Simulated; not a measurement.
# ZnCu2SnS4, response to strain

The reference is ZnCu2SnS4 (space group I-4, No. 82; a = 5.468 Å, c = 10.935 Å). Axes: x, y, z lie along a, b, c of the conventional cell.

Strains are applied to the cell and any free atomic positions relax.

The values are results of PBE, spin-orbit coupling left out, not measurements.

Notes on the quantities. energy relative to the base: free energy F.

| variant | shortest interatomic distance | energy relative to the base |
|---|---|---|
| base | 231.7 pm | 0 meV/atom |
| tensor shear ε_xz = +0.40 % | 231.6 pm | +0.2 meV/atom |
| tensor shear ε_xz = +1.20 % | 231.4 pm | +1.5 meV/atom |
| tensor shear ε_xz = +0.80 % | 231.5 pm | +0.7 meV/atom |

Stability against distortions was not tested. All final runs are without spin polarisation.
